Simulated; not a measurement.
A structure of (CdSe)4/(HgS)5 zinc blende (111) superlattice on CdSe (CdSe and HgS held in this type, which need not be the stable form) off equilibrium:

```yaml
crystal:
  lattice:
    - [4.38128, 0.00000, 0.00000]
    - [-2.19064, 3.79430, 0.00000]
    - [0.00000, 0.00000, 31.21559]
  atoms:
    - { symbol: Cd, position: [0.00000, 0.00000, 0.00000] }
    - { symbol: Se, position: [0.00000, 0.00000, 0.08595] }
    - { symbol: Cd, position: [0.33333, 0.66667, 0.11460] }
    - { symbol: Se, position: [0.33333, 0.66667, 0.20054] }
    - { symbol: Cd, position: [0.66667, 0.33333, 0.22919] }
    - { symbol: Se, position: [0.66667, 0.33333, 0.31514] }
    - { symbol: Cd, position: [0.00000, 0.00000, 0.34379] }
    - { symbol: Se, position: [0.00000, 0.00000, 0.42974] }
    - { symbol: Hg, position: [0.33333, 0.66667, 0.45760] }
    - { symbol: S, position: [0.33333, 0.66667, 0.53884] }
    - { symbol: Hg, position: [0.66667, 0.33333, 0.56593] }
    - { symbol: S, position: [0.66667, 0.33333, 0.64717] }
    - { symbol: Hg, position: [0.00000, 0.00000, 0.67425] }
    - { symbol: S, position: [0.00000, 0.00000, 0.75549] }
    - { symbol: Hg, position: [0.33333, 0.66667, 0.78257] }
    - { symbol: S, position: [0.33333, 0.66667, 0.86381] }
    - { symbol: Hg, position: [0.66667, 0.33333, 0.89089] }
    - { symbol: S, position: [0.66667, 0.33333, 0.97214] }
```

These are PBE (plane waves to 420 eV, PAW) values and carry that method's errors. Spin–orbit coupling is left out. Its k-point mesh 9×9×1, Fermi–Dirac width 0.01 eV.

Q: What forces act on the atoms (eV/Å, in the order given), and what is the pressure?

A: 
```
atom     Fx     Fy      Fz
----  -----  -----  ------
Cd1   0.000  0.000  -0.264
Se2   0.000  0.000  -0.112
Cd3   0.000  0.000   0.070
Se4   0.000  0.000  -0.078
Cd5   0.000  0.000   0.073
Se6   0.000  0.000  -0.067
Cd7   0.000  0.000   0.053
Se8   0.000  0.000  -0.284
Hg9   0.000  0.000  -0.009
S10   0.000  0.000   0.336
Hg11  0.000  0.000  -0.261
S12   0.000  0.000   0.277
Hg13  0.000  0.000  -0.278
S14   0.000  0.000   0.282
Hg15  0.000  0.000  -0.293
S16   0.000  0.000   0.290
Hg17  0.000  0.000  -0.305
S18   0.000  0.000   0.571
```

Pressure: -0.91 GPa.
